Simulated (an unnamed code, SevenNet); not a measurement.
**BeSO₄ (I-4, No. 82): properties by level of theory**

```csv
level (code),lattice constant a (Å),c axis length (Å)
SevenNet-0,4.605,6.931
PBE (unnamed code),4.606,?
r²SCAN (unnamed code),4.493,?
r²SCAN-D4 (unnamed code),?,?
```

Task: Some entries are withheld; supply them.

Result: 
- PBE (unnamed code), c axis length (Å): 6.976
- r²SCAN (unnamed code), c axis length (Å): 6.915
- r²SCAN-D4 (unnamed code), lattice constant a (Å): 4.440
- r²SCAN-D4 (unnamed code), c axis length (Å): 6.906

The unnamed code's density-functional and Hartree–Fock values are scalar-relativistic unless marked +SOC, with PAW data made under PBE.
